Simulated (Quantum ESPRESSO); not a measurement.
## Parameter sweep on a (001) slab of PbTiO3 (cut from a parent of space group no. 99; 10 atoms in the cell)

```
PbTiO3
1.0
    3.90000     0.00000     0.00000
    0.00000     3.90000     0.00000
    0.00000     0.00000    16.53210
Ti Pb O
2 2 6
Direct
  0.48576   0.48740   0.30436
  0.48490   0.49680   0.54946
  0.01571   0.97693   0.42102
  0.00500   0.02001   0.67833
  0.52663   0.50599   0.45081
  0.01387   0.48838   0.31664
  0.52183   0.00648   0.32174
  0.49347   0.48398   0.69693
  0.97414   0.52483   0.56791
  0.47868   0.00920   0.56678
```

Base run A: PBE, PseudoDojo standard norm-conserving (PBE) pseudopotentials in Quantum ESPRESSO, self-consistent single point.

Its settings: ecutwfc = 85 Ry; occupations = smearing; smearing = cold; degauss = 0.0073499 Ry; mixing_mode = local-TF; potentials = {Ti: Ti.upf, Pb: Pb.upf, O: O.upf}; K_POINTS = automatic 4 4 1 0 0 0; tefield = true; dipfield = true; edir = 3; emaxpos = 0.971; eopreg = 0.05; eamp = 0; conv_thr = 1e-11 Ry; mixing_beta = 0.3.

The starting cell has typed, rounded lattice constants, without a prior relaxation at this level. The slab is cut from that crystal, and its faces are unrelaxed. Its atoms were displaced at random. Spin polarisation is off, so a magnetic state, if there is one, cannot be reached. In the base run, forces exceed 1 eV/Å. Without a gap this mesh is coarse (it stands for a supercell whose shortest in-plane vector is 16 Å).

ΔF is the free energy per atom less that of run A. 

Runs:
- B: lattice scaled in the plane by 0.97
- C: lattice scaled in the plane by 0.97; ecutwfc: 85 Ry → 51 Ry
- D: lattice scaled in the plane by 0.985
- E: lattice scaled in the plane by 0.985; ecutwfc: 85 Ry → 51 Ry
- F: lattice scaled in the plane by 1.015
- G: lattice scaled in the plane by 1.015; ecutwfc: 85 Ry → 51 Ry
- H: lattice scaled in the plane by 1.03; ecutwfc: 85 Ry → 51 Ry

| run | ΔF (meV/atom) | largest force (eV/Å) |
|---|---|---|
| A | 0.00 | 7.768 |
| B | 9.0 | 8.227 |
| C | 406.0 | 8.041 |
| D | -3.3 | 8.004 |
| E | 393.4 | 7.818 |
| F | 16.6 | 7.574 |
| G | 414.3 | 7.404 |
| H | 438.6 | 7.326 |

Run B against A: The free energy rises by 9.0 meV/atom and the largest force goes from 7.768 to 8.227 eV/Å.

Run D against A: The free energy goes down by 3.3 meV/atom and the largest force goes from 7.768 to 8.004 eV/Å.
